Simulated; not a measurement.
A run: Au with a change (strain tensor (xx, yy, zz, yz, xz, xy) = (+0.59, −2.35, +1.10, +0.43, −1.07, +0.74) %); Kohn–Sham DFT with the PBE functional, run with PAW and 420 eV plane waves, without spin-orbit coupling.

Input:

Input:
```yaml
crystal:
  lattice:
    - [-0.0069644548, 2.0390260478, 2.1107495375]
    - [2.0689628087, 0.0242196711, 2.0795654116]
    - [2.106487707, 2.0453668201, -0.0133052271]
  atoms:
    - { symbol: Au, position: [0, 0, 0] }
basis: { ecutwfc: 420, ecutrho_ratio: 4, xc_grid: 2, fft_grid_basis: typed }
kpoints: { mp_grid: { grid: [27, 27, 27] } }
hamiltonian:
  xc: pbe
  dispersion: none
  pseudopotentials: { kind: paw }
scf: { occupations: { method: fermi_dirac, width: 0.1 }, convergence: { dr2_threshold: 0.0000000001 } }
relax: { f_tol: 0.005, max_steps: 50 }
output: { forces: true, stress: true }
checkpoint: { write: state.ck, write_every: 1000 }
```

Output (explanatory and most iteration lines left out):

```
Relaxation: its limit of steps is 50 (relax.max_steps)
Pseudopotential: Au, paw, valence charge 19
Crystal: 1 atoms, lattice volume = 17.842 Å³
Basis set: ecut = 420 eV, 337 PW (Γ), exchange–correlation on 40×40×40 points (8 copies of the dense FFT grid, shifted against one another)
Bands: 14, of which v1, the nominal top of the filled ones, is band 10 counted from 1 (9 counted from 0)
Symmetry: 2 space group operations
Space group: P-1 (ITA 2), of the structure as read, at distance tolerance 2.6e-5 Å
k-points: 9842 of 19683
Functional: x = pbe(κ = 0.804, μ = 0.2195149727645171), c = pbe(β = 0.06672455060314922)
SCF iter   1: F=—  HF=-13149.329717 eV  |F-HF|=—  |Δ(HF+E_count)|=         —  Δρ=1.47e-3  dr2=6.15e-5  ethr=1.77e-3  ⟨swp⟩=4.7  Hψ=695896  notcnv=0
SCF iter   2: F=—  HF=-13149.330113 eV  |F-HF|=—  |Δ(HF+E_count)|=   3.96e-4  Δρ=8.29e-4  dr2=2.27e-5  ethr=3.24e-7  ⟨swp⟩=2.3  Hψ=311095  notcnv=0
SCF 1 converged in 7 iterations: F = -13149.330201 eV  dr2 = 3.32e-12
relax step   1: F+E_penalty+E_count = -13149.33020091 eV  Δ(F+E_penalty+E_count) = +0.000e0 eV  max|allowed force component| = 0.000e0 eV/Å  Δτ_max = 0.0000 Å  (7 SCF iters, accepted)
SCF converged after 7 iterations
Free energy (F): -13149.330201 eV
Internal energy: -13149.320394 eV  (E = F + TS)
E sigma→0 (E₀):  -13149.325297 eV
Entropy (-TS):   -0.009807 eV (-9.807 meV/atom)
Fermi energy:    19.423310 eV
--- Forces (eV/Å), atoms counted from 1 ---
  atom   1  Au     0.00000000     0.00000000     0.00000000
--- Stress (GPa, compression-positive) ---
        1.052639      -0.440820       0.380707
       -0.440820       1.473412      -0.194714
        0.380707      -0.194714       0.850578
  P = ⅓ Tr σ = 1.1255 GPa (11.255 kbar)
--- Relaxed structure (1 steps of the walk, 1 accepted, 0 SCFs on fresh bases) ---
  atoms:
    - { symbol: Au, position: [0.0, 0.0, 0.0] }
```

Whether these cells are dynamically stable was not tested. The cell was made from Au in the fcc (Cu type) structure (space group Fm-3m, No. 225) by this change: strain tensor (xx, yy, zz, yz, xz, xy) = (+0.59, −2.35, +1.10, +0.43, −1.07, +0.74) %.
